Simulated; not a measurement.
The program is run on Nb12Sn3Sb (Pmmm, 16 atoms in the cell), and the run fails. The aim is a self-consistent single point with DFT, LDA (PW92), plane waves, default PAW files made with PBE.

Cell that was meant: a = 5.3129 Å, b = 5.3225 Å, c = 10.6449 Å, α = 90.00°, β = 90.00°, γ = 90.00°.

Part of the input:

Input:
```yaml
  pseudopotentials: { kind: paw }
scf:
  occupations: { method: fermi_dirac, width: 0.1 eV }
  max_iter: 3
output:
  forces: true
  eigenvalues: true
```

Output, abridged:

```
SCF iter   1: F=—  HF=-77289.292897 eV  |F-HF|=—  |Δ(HF+E_count)|=         —  Δρ=8.45e-3  dr2=1.29e-1  ethr=1.77e-3  ⟨swp⟩=5.1  Hψ=20179  notcnv=0
all-band conjugate gradients solve this SCF's bands
preconditioner: auto → Kerker (q_TF=auto, 2.575 Å⁻¹)
SCF iter   2: F=—  HF=-77289.262687 eV  |F-HF|=—  |Δ(HF+E_count)|=   3.02e-2  Δρ=4.42e-3  dr2=4.05e-2  ethr=6.07e-5  ⟨swp⟩=4.7  Hψ=11969  notcnv=0
SCF iter   3: F=—  HF=-77289.250723 eV  |F-HF|=—  |Δ(HF+E_count)|=   1.20e-2  Δρ=4.60e-4  dr2=7.56e-4  ethr=1.90e-5  ⟨swp⟩=4.9  Hψ=12489  notcnv=0
Error: did not converge after 3 iterations: dr2 = 7.56e-4 (threshold 1.00e-7), under the density mixer `msr1`, which `scf.mixing.algorithm: auto` chose by the deck's other keys (type `scf.mixing.algorithm: msr1` to keep it); raise `scf.max_iter`, which need not help a stalled SCF, or adjust the mixing (`scf.mixing`) or, under a smearing, its width (`scf.occupations.width`, in either direction: another width is another result); this SCF holds its density and magnetisation to the symmetry operations that it keeps, and cannot end on a state that breaks one of them: if the state sought breaks one, re-run with `crystal.symmetry.detect: false`, without `crystal.symmetry.time_reversal: [...]
```

Question: Find the mistake and give the fix.

Answer: The fault is an iteration limit that is too low. The loop is cut before its threshold is met, so whatever is printed at the end is not self-consistent. To fix it, raise the limit, or leave it to the default. The run ended unconverged after 3 iterations.

The sound input it was made from differs as follows (other fixes are possible):
```diff
-  max_iter: 3
```

With that input, the run converged in 6 iterations: free energy E − TS (on the zero of these files) -77289.2505 eV; Fermi level (on the code's own zero) 16.69 eV; pressure -9.50 GPa; largest force (vector length) 0.141 eV/Å (DFT, LDA (PW92), plane waves, default PAW files made with PBE).

On the sound input: the starting cell comes from a database of computed structures (which also holds hypothetical and non-ambient phases and stackings), without a prior relaxation at this level. Spin polarisation is off. With a pressure of about -10 GPa the cell is away from its equilibrium volume at this level. The program's pressure includes its estimate of the finite-basis (Pulay) stress.
